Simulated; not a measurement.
Worked example: self-consistent single point of Cu₂WSe₄ (I-42m, 7 atoms in the cell) in the unnamed code

Method: PBEsol, PAW files made with PBE (plane waves; the unnamed code).

The input file:

Unnamed-code input:
```yaml
# Cu2WSe4
crystal:
  lattice:
    - [-2.780055, 2.780055, 5.606765]
    - [2.780055, -2.780055, 5.606765]
    - [2.780055, 2.780055, -5.606765]
  atoms:
    - { symbol: Cu, position_ang: [2.780055, 0.000000, 0.000000] }
    - { symbol: Cu, position_ang: [0.000000, 2.780055, 0.000000] }
    - { symbol: W, position_ang: [0.000000, 0.000000, 0.000000] }
    - { symbol: Se, position_ang: [-1.433230, 1.433230, 7.009578] }
    - { symbol: Se, position_ang: [1.433230, 1.433230, 4.203952] }
    - { symbol: Se, position_ang: [1.433230, -1.433230, 7.009578] }
    - { symbol: Se, position_ang: [1.346825, 1.346825, -1.402813] }
kpoints:
  mp_grid: { grid: [3, 3, 3] }
hamiltonian:
  xc: pbesol
  pseudopotentials: { paw: { folder: ./paw }, kind: paw }
scf:
  occupations: { method: fermi_dirac, width: 0.01 }
output:
  forces: true
  eigenvalues: true
  stress: true
```

Log, with long lists cut:

```
WARN basis.ecutwfc = 420 eV, the default
WARN dft: RAYON_NUM_THREADS=1 ignored (pool sized by the plan → 1); use --threads N
Pseudopotentials: kind: paw
Pseudopotential: Cu, paw, valence charge 19
Pseudopotential: W, paw, valence charge 14
Pseudopotential: Se, paw, valence charge 16
Crystal: 7 atoms, lattice volume = 173.332 Å³
Basis set: ecut = 420 eV, 3411 PW (Γ), exchange–correlation on 96×96×96 points (8 copies of the dense FFT grid, shifted against one another)
Bands: 70, of which v1, the nominal top of the filled ones, is band 58 counted from 1 (57 counted from 0)
Symmetry: 8 space group operations
Space group: I-42m (ITA 121), of the structure as read, at distance tolerance 5.6e-5 Å
k-points: 6 of 27 (time reversal used)
PAW frozen core: Cu, regenerated for the run's functional, and the local potential with it
PAW frozen core: W, regenerated for the run's functional, and the local potential with it
PAW frozen core: Se, regenerated for the run's functional, and the local potential with it
Initial density: superposition of atomic densities (chi_scale 0.1, normalization cell, long waves kept (reshape's long-wave potential 0.02 eV rms))
Initial wavefunctions: pseudopotential atomic-orbital guess
Eigensolver: davidson
Functional: x = pbesol(κ = 0.804, μ = 0.12345679012345678), c = pbesol(β = 0.046)
SCF iter   1: F=—  HF=-45135.553476 eV  |F-HF|=—  |Δ(HF+E_count)|=         —  Δρ=5.14e-2  dr2=7.13e0  ethr=3.10e-3  ⟨swp⟩=6.0  Hψ=1460  notcnv=0  defer=2
all-band conjugate gradients solve this SCF's bands
preconditioner: auto → Resta (q_TF=auto, 2.552 Å⁻¹)
SCF iter   2: F=—  HF=-45134.532024 eV  |F-HF|=—  |Δ(HF+E_count)|=    1.02e0  Δρ=5.72e-2  dr2=3.38e0  ethr=3.10e-3  ⟨swp⟩=3.0  Hψ=647  notcnv=0  defer=39
SCF iter   3: F=—  HF=-45134.229376 eV  |F-HF|=—  |Δ(HF+E_count)|=   3.03e-1  Δρ=2.58e-2  dr2=1.50e0  ethr=2.92e-3  ⟨swp⟩=2.0  Hψ=848  notcnv=0  defer=40
SCF iter   4: F=—  HF=-45133.981436 eV  |F-HF|=—  |Δ(HF+E_count)|=   2.48e-1  Δρ=7.86e-3  dr2=2.35e-1  ethr=1.29e-3  ⟨swp⟩=2.0  Hψ=544  notcnv=0  defer=40
SCF iter   5: F=—  HF=-45133.964788 eV  |F-HF|=—  |Δ(HF+E_count)|=   1.66e-2  Δρ=7.56e-3  dr2=1.03e-1  ethr=2.03e-4  ⟨swp⟩=2.7  Hψ=597  notcnv=0  defer=41
SCF iter   6: F=—  HF=-45133.945140 eV  |F-HF|=—  |Δ(HF+E_count)|=   1.96e-2  Δρ=1.13e-3  dr2=4.14e-3  ethr=8.84e-5  ⟨swp⟩=2.0  Hψ=526  notcnv=0  defer=41
SCF iter   7: F=—  HF=-45133.946323 eV  |F-HF|=—  |Δ(HF+E_count)|=   1.18e-3  Δρ=4.13e-4  dr2=5.70e-4  ethr=3.57e-6  ⟨swp⟩=2.0  Hψ=565  notcnv=0  defer=41
SCF iter   8: F=—  HF=-45133.946598 eV  |F-HF|=—  |Δ(HF+E_count)|=   2.75e-4  Δρ=2.30e-4  dr2=5.26e-5  ethr=4.92e-7  ⟨swp⟩=2.0  Hψ=683  notcnv=0  defer=41
SCF iter   9: F=—  HF=-45133.946577 eV  |F-HF|=—  |Δ(HF+E_count)|=   2.09e-5  Δρ=4.36e-5  dr2=3.91e-6  ethr=4.53e-8  ⟨swp⟩=2.0  Hψ=673  notcnv=0  defer=41
SCF iter  10: F=—  HF=-45133.946583 eV  |F-HF|=—  |Δ(HF+E_count)|=   5.75e-6  Δρ=1.25e-5  dr2=2.67e-7  ethr=3.37e-9  ⟨swp⟩=2.0  Hψ=682  notcnv=0  defer=41
SCF iter  11: F=—  HF=-45133.946583 eV  |F-HF|=—  |Δ(HF+E_count)|=   3.64e-7  Δρ=5.23e-6  dr2=4.87e-8  ethr=8.62e-11  ⟨swp⟩=10.7  Hψ=1951  notcnv=0
SCF iter  12: F=-45133.946583 eV  HF=-45133.946583 eV  |F-HF|=1.28e-8  |Δ(HF+E_count)|=   4.39e-8  Δρ=2.07e-6  dr2=1.14e-8  ethr=4.20e-11  ⟨swp⟩=4.3  Hψ=1403  notcnv=0
SCF 1 converged in 12 iterations: F = -45133.946583 eV  dr2 = 1.14e-8
SCF converged after 12 iterations
Free energy (F): -45133.946583 eV
Harris-Foulkes:  -45133.946583 eV  (|F-HF|=1.28e-8)
Internal energy: -45133.946583 eV  (E = F + TS)
E sigma→0 (E₀):  -45133.946583 eV
Fermi energy:    7.748706 eV
--- Per-component energies (eV) ---
  E_band       = -2942.410126
  E_kinetic    = 1383.436835
  E_local      = -26579.396730  (includes V_loc(G=0)·N_el)
  E_nonlocal   = 353.592432
  E_hartree    = 12533.450622
  E_xc         = -737.385134
  E_vxc        = -764.870968  (∫ρ·V_xc dr)
  E_paw        = -20354.773211  (= ΣΔE_a)
  E_vpaw       = -2402.068734  (= ΣTr[D̂ρ^β])
  E_aug_tail   = 0.000510  (compensation charges beyond the density's cutoff)
  E_ewald      = -11737.539978
  E_core_change = 4.668070  (= ΣΔE_core)
  E_smearing   = -0.000000  (= −TS)
  E_closure    = -0.000000  (closes the sum)
  Σ components = -45133.946583   (vs F -45133.946583, Δ=0.00e0)
--- Forces (eV/Å), atoms counted from 1 ---
  atom   1  Cu     0.00000000     0.00000000     0.00000000
  atom   2  Cu     0.00000000     0.00000000    -0.00000000
  atom   3  W     -0.00000000     0.00000000     0.00000000
  atom   4  Se     0.00922147    -0.00922147    -0.02949738
  atom   5  Se    -0.00922147    -0.00922147     0.02949738
  atom   6  Se    -0.00922147     0.00922147    -0.02949738
  atom   7  Se     0.00922147     0.00922147     0.02949738
  max |Σ_I F_I| component: 3.12e-17 eV/Å
--- Stress (GPa, compression-positive) ---
       -1.525056       0.000000       0.000000
        0.000000      -1.525056      -0.000000
        0.000000      -0.000000      -0.754478
  P = ⅓ Tr σ = -1.2682 GPa (-12.682 kbar)
  The stress holds the Pulay correction. Without it, at fixed plane waves, as pw.x and ABINIT print it: P = -1.3040 GPa
--- Band table (eV; the first three rows and the last of 6) ---
  k-point 0: bands = ["-104.7043", "-104.7043", "-67.1167", "-62.3085", "-62.3085", "-62.2256", "-62.2255", "-62.1785", "-62.1785", "-40.1863", "-40.1863", "-40.1863", "-40.1837", "-40.1786", "-40.1785", "-40.1785", "-40.1783", "-40.1480", [...]
  k-point 1: bands = ["-104.7043", "-104.7043", "-67.1168", "-62.3084", "-62.3084", "-62.2256", "-62.2256", "-62.1785", "-62.1784", "-40.1865", "-40.1865", "-40.1861", "-40.1835", "-40.1786", "-40.1786", "-40.1785", "-40.1783", "-40.1480", [...]
  k-point 2: bands = ["-104.7043", "-104.7043", "-67.1168", "-62.3085", "-62.3084", "-62.2256", "-62.2256", "-62.1785", "-62.1785", "-40.1864", "-40.1864", "-40.1862", "-40.1836", "-40.1787", "-40.1786", "-40.1785", "-40.1783", "-40.1480", [...]
  k-point 5: bands = ["-104.7043", "-104.7043", "-67.1168", "-62.3085", "-62.3084", "-62.2256", "-62.2256", "-62.1785", "-62.1785", "-40.1864", "-40.1864", "-40.1862", "-40.1836", "-40.1787", "-40.1785", "-40.1785", "-40.1782", "-40.1480", [...]
```

The run converged in 12 iterations.

The starting cell comes from a database of computed structures (which also holds hypothetical and non-ambient phases and stackings), without a prior relaxation at this level. Spin-orbit coupling is off. The unnamed code's pressure includes its estimate of the finite-basis (Pulay) stress. Another mesh or the band path of this cell gives a smaller band gap than the levels on this 3×3×3 mesh do, so a gap read from them is not converged in the mesh.
